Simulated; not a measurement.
Structures of equal composition on the (111)A surface of zinc-blende InP (In plane on top): 2x2 O adatom at H3; 2x2 O adatom at T4. The slabs share one bottom face, and each structure is named by its start. These are constructed structures in small cells; real faces may alloy, dewet or reconstruct in larger ones, and not all known structures of the face are among them. Slabs of four In–P double layers, Fermi-Dirac smearing of 0.025 eV. Bottom of the slabs: H caps on 3 of the 4 P sites of each 2x2 cell, the fourth left bare. Relaxed from the named starts with such symmetry as they have, on meshes of like density; energies extrapolated to zero smearing; spin only where a row says so; no spin-orbit coupling, no U. Brackets mark spin-polarised runs, whose order is one that fits the cell.

Method: r2SCAN, at the PBE geometry (plane waves to 500 eV, PAW).

### Question
Rank these by energy per 1x1 cell (lowest first), as r2SCAN, at the PBE geometry gives it.

### Answer
2x2 O adatom at H3 (0.000 eV [spin, 1.0 μB a cell], gap 0.46 eV on the mesh), 2x2 O adatom at T4 (0.035 eV [spin, 1.0 μB a cell], a narrow gap of 0.20 eV by band count)
